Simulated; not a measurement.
## PbTiO3: strain tensor (xx, yy, zz, yz, xz, xy) = (+0.65, −1.74, +0.44, +0.25, −0.34, +0.67) %

Take PbTiO3 in the cubic perovskite structure (space group Pm-3m, No. 221; a = 3.967 Å) as the base. Axes: x, y, z lie along the cube axes.

One thing is altered: the symmetric strain tensor [0.0065 0.0067 -0.0033; 0.0067 -0.0174 0.0025; -0.0033 0.0025 0.0044], atoms relaxed at fixed cell.

Computed with PBE, no SOC, earlier PAW set. Settings: 8×8×8 k-points, 0.05 eV Fermi–Dirac smearing.

| quantity | base | changed | shift |
|---|---|---|---|
| volume per atom | 12.48 Å³ | 12.40 Å³ | -0.08 Å³ |
| space group | Pm-3m (No. 221) | P-1 (No. 2) | – |
| shortest interatomic distance | 1.983 Å | 1.949 Å | -0.034 Å |
| energy relative to the base (free energy F) | 0 meV/atom | +3.7 meV/atom | +3.7 meV/atom |
| band gap | 1.66 eV | 1.55 eV | -0.11 eV |
| gap character | – | indirect, Y → Γ | – |
| smallest direct gap | 1.67 eV | 1.56 eV | -0.11 eV |
| electron mass | – | 0.56 mₑ along x, 2.7 mₑ along y, 0.49 mₑ along z (at Γ) | – |
| hole mass | 0.24 mₑ along k, 0.77 mₑ across (at X) | 0.23 mₑ along k, 0.74 mₑ across (at X) | – |
| valley order (the lowest conduction-band minima on the path, energy above the VBM, named in the base's zone) | Γ 1.66 eV | Γ 1.55 eV; X along [010] 1.56 eV; X along [001] 1.57 eV; X along [100] 1.58 eV | – |
| stress (xx, yy, zz, yz, xz, xy; compression positive) | – | (-0.19, 4.04, 0.13, -0.50, 0.65, -1.33) GPa | – |

Spin-orbit coupling, missing from the scalar runs, can matter with Pb. Masses are band curvatures over ±0.01 Å⁻¹ around the edge. Along k means along the line from Γ to the band edge. Stability against distortions was not tested. All final runs are without spin polarisation. Many cubic perovskites are stable only at high temperature; tilts and polar distortions were not tested. This is not the structure that PbTiO3 has at room temperature and ambient pressure. k-point labels follow each cell's own Brillouin zone.
